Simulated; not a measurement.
AlN in the zinc blende type, held in plane at the (001) lattices named and relaxed along the normal at PBE; tensile side. Left out are strains over 5 %, unequal in-plane strains and gaps under 0.1 eV.

Values marked by level come from PBE (plane waves to 420 eV, PAW); HSE06 (plane waves to 420 eV, PAW). Geometries and values that name no level are of the first. No spin–orbit coupling; PBE gaps are too small against experiment. HSE06 ran on meshes of its own (6×6×5); its edges and gaps are taken over the mesh and over extra points off it, mostly where PBE has its edges.

```json
[
 {"in-plane lattice of": "GaN -3 %", "in-plane strain (%)": "0.2100", "HSE06 gap (eV)": "4.50"},
 {"in-plane lattice of": "AlN +1 %", "in-plane strain (%)": "1.000", "HSE06 gap (eV)": "4.41"},
 {"in-plane lattice of": "AlN +2 %", "in-plane strain (%)": "2.000", "HSE06 gap (eV)": "4.29"},
 {"in-plane lattice of": "GaN -1 %", "in-plane strain (%)": "2.270", "HSE06 gap (eV)": "4.26"},
 {"in-plane lattice of": "AlN +3 %", "in-plane strain (%)": "3.000", "HSE06 gap (eV)": "withheld"},
 {"in-plane lattice of": "GaN", "in-plane strain (%)": "3.300", "HSE06 gap (eV)": "4.16"}
]
```

**Question.** Fit y = a + b x to the rows shown by least squares, with x the second column and y the third, and predict the withheld row.

**Answer.** The fit gives a = 4.520 and b = -0.111, with a root-mean-square miss of 0.006 on the rows shown. At x = 3.000 it predicts 4.19; the run gives 4.19, a miss of 0.00.
